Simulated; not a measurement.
A run: MoTe2 with a change (two layers a cell, second turned by 180° and shifted by a/√3 one way, start P6_3/mmc); DFT with r2SCAN+rVV10, PAW potentials and a 500 eV plane-wave cutoff, no spin-orbit coupling.

Input:

Input:
```yaml
crystal:
  lattice:
    - [3.5467836268, 0, 0]
    - [-1.7733918134, 3.0716047226, 0]
    - [0, 0, 14.4927053427]
  atoms:
    - { symbol: Te, position: [0.3333333333, 0.6666666667, 0.1263450001] }
    - { symbol: Mo, position: [0, 0, 0.25] }
    - { symbol: Te, position: [0.3333333333, 0.6666666667, 0.3736549999] }
    - { symbol: Te, position: [0.6666666667, 0.3333333333, 0.6263450001] }
    - { symbol: Mo, position: [0, 0, 0.75] }
    - { symbol: Te, position: [0.6666666667, 0.3333333333, 0.8736549999] }
basis: { ecutwfc: 500, ecutrho_ratio: 4, xc_grid: 4, fft_grid_basis: typed }
kpoints: { mp_grid: { grid: [11, 11, 3] } }
hamiltonian:
  xc: r2scan
  dispersion: rvv10
  pseudopotentials: { kind: paw }
scf: { occupations: { method: fermi_dirac, width: 0.05 }, convergence: { dr2_threshold: 0.0000000006 } }
output: { forces: true, stress: true }
checkpoint: { write: state.ck, write_every: 1000 }
```

Output (explanatory and most iteration lines left out):

```
Pseudopotential: Te, paw, valence charge 16
Pseudopotential: Mo, paw, valence charge 14
Crystal: 6 atoms, lattice volume = 157.888 Å³
Basis set: ecut = 500 eV, 4037 PW (Γ), exchange–correlation on 108×108×432 points (64 copies of the dense FFT grid, shifted against one another)
Bands: 52, of which v1, the nominal top of the filled ones, is band 46 counted from 1 (45 counted from 0)
Symmetry: 24 space group operations
Space group: P63/mmc (ITA 194), of the structure as read, at distance tolerance 5.4e-5 Å
k-points: 32 of 363
Functional: x = r2scan, c = r2scan + rvv10(b = 11.95, C = 0.0093); τ floored in thin density (d = 2e-4 eV/Å³)
SCF iter   1: F=—  HF=-37905.249024 eV  |F-HF|=—  |Δ(HF+E_count)|=         —  Δρ=8.40e-3  dr2=2.03e-1  dr2_τ=4.04e-2  ethr=1.77e-3  ⟨swp⟩=6.8  Hψ=6265  notcnv=0
SCF iter   2: F=—  HF=-37905.303016 eV  |F-HF|=—  |Δ(HF+E_count)|=   5.40e-2  Δρ=4.08e-3  dr2=2.59e-2  dr2_τ=1.02e-2  ethr=2.20e-4  ⟨swp⟩=3.0  Hψ=2806  notcnv=0  defer=14
SCF 1 converged in 9 iterations: F = -37905.310913 eV  dr2 = 1.02e-10
SCF converged after 9 iterations
Free energy (F): -37905.310913 eV
Internal energy: -37905.310911 eV  (E = F + TS)
E sigma→0 (E₀):  -37905.310912 eV
Entropy (-TS):   -0.000002 eV (-0.000 meV/atom)
Fermi energy:    11.897503 eV
--- Forces (eV/Å), atoms counted from 1 ---
  atom   1  Te     0.00000000     0.00000000     0.00014048
  atom   2  Mo    -0.00000000    -0.00000000     0.00000000
  atom   3  Te     0.00000000     0.00000000    -0.00014048
  atom   4  Te    -0.00000000    -0.00000000     0.00014048
  atom   5  Mo     0.00000000     0.00000000    -0.00000000
  atom   6  Te     0.00000000    -0.00000000    -0.00014048
--- Stress (GPa, compression-positive) ---
        0.004795       0.000000      -0.000000
        0.000000       0.004795       0.000000
       -0.000000       0.000000       0.006399
  P = ⅓ Tr σ = 0.0053 GPa (0.053 kbar)
```

Spin-orbit coupling, missing from the scalar runs, can matter with Te. Whether these cells are dynamically stable was not tested. The cell was made from MoTe2 in the 2H-MoS2 type structure (space group P6_3/mmc, No. 194; layered, stacked along the Cartesian z axis) by this change: the layers are restacked (two layers a cell, second turned by 180° and shifted by a/√3 one way, start P6_3/mmc; a/√3 is a third of the long diagonal of a hexagonal layer's cell, and shifts in brackets are in units of the in-plane vectors) and relaxed.
